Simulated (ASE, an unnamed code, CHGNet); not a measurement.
## Ladder of methods for the formation enthalpy of CsCl-type NiAl

Reference value: -0.640 ± 0.01 eV/atom (measured, 298 K, copied from a table, unchecked, not corrected to a static lattice; as tabulated in Wang et al. (2021), doi:10.1038/s41598-021-94550-5).

```
level (code)     value (eV/atom)  difference (eV/atom)
---------------  ---------------  --------------------
EMT (ASE)                  0.348                +0.988
CHGNet 0.3.0              -0.705                -0.065
LDA (unnamed code)              -0.703                -0.063
PBE (unnamed code)              -0.654                -0.014
PBE-D4 (unnamed code)           -0.689                -0.049
rVV10 (unnamed code)            -0.648                -0.008
r²SCAN (unnamed code)           -0.676                -0.036
HSE06 (unnamed code)            -0.729                -0.089
PBE0 (unnamed code)             -0.752                -0.112
```

Once the reference is moved by up to 0.100 eV/atom (a margin picked here for doubts on the reference and the settings, and for temperature and zero-point motion) and values within 0.010 eV/atom count as equal, the nearest can be rVV10 (-0.008 eV/atom), PBE (-0.014 eV/atom), r²SCAN (-0.036 eV/atom), PBE-D4 (-0.049 eV/atom), LDA (-0.063 eV/atom), CHGNet 0.3.0 (-0.065 eV/atom), HSE06 (-0.089 eV/atom) or PBE0 (-0.112 eV/atom). Of all levels in the table, EMT (+0.988 eV/atom) misses by most.

The reference isn't brought to a static lattice, while the calculations are for one, so the differences are not the levels' errors alone.  HSE06, PBE0: the NiAl cell was run without spin polarisation, so a magnetic state of it can have been missed; the fcc Ni reference under HSE06 was started with a magnetic moment. Each level is taken at its own relaxed cell. Cutoffs and k meshes differ between the levels. The unnamed code's density-functional and Hartree–Fock values are scalar-relativistic unless marked +SOC, with PAW data made under PBE.

Empirical potentials (EMT) are fitted to chosen data: where that held the value shown, agreement is built in, and what lay outside the fit can be far off. Machine-learned potentials (CHGNet 0.3.0) are trained on DFT data: a solid inside that data is no test of them.

Differences are worked out from the printed values.

The unnamed code is a program for electronic structure.
